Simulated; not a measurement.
Consider PbSe in the rock salt structure (space group Fm-3m, No. 225; a = 6.102 Å). Axes: x, y, z lie along the cube axes.

Structures relaxed with the program, PBEsol, PAW, cutoff 420 eV, without spin-orbit coupling.

Base:

Simulated powder pattern, Cu Kα1, λ = 1.54056 Å (kinematic, ideal powder, no thermal factors, no anomalous dispersion; the 10 strongest lines at most, above 2 %, up to 2θ = 90°):

| 2θ (°) | I/Imax (%) | hkl |
|---|---|---|
| 25.26 | 36 | (111) |
| 29.25 | 100 | (200) |
| 41.84 | 77 | (220) |
| 49.50 | 19 | (311) |
| 51.87 | 28 | (222) |
| 60.66 | 13 | (400) |
| 66.77 | 8.2 | (331) |
| 68.75 | 36 | (420) |
| 76.41 | 27 | (422) |
| 81.99 | 6.5 | (511) |

After one change:

Simulated powder pattern, Cu Kα1, λ = 1.54056 Å (kinematic, ideal powder, no thermal factors, no anomalous dispersion; the 10 strongest lines at most, above 2 %, up to 2θ = 90°):

```
2θ (°)  I/Imax (%)
------  ----------
25.35           53
29.25          100
29.55           49
41.84           38
42.06           76
49.55           19
52.05           41
68.75           18
68.90           18
76.56           27
```

Task: Which change produced these results?
(A) uniaxial strain ε_zz = +2.00 %
(B) uniaxial strain ε_zz = +0.50 %
(C) uniaxial strain ε_zz = +1.50 %
(D) uniaxial strain ε_zz = −1.00 %

Result: D, uniaxial strain ε_zz = −1.00 %. Its volume per atom is 28.11 Å³ against 28.39 Å³, and its space group is I4/mmm (No. 139).

No phonon test of stability was made.
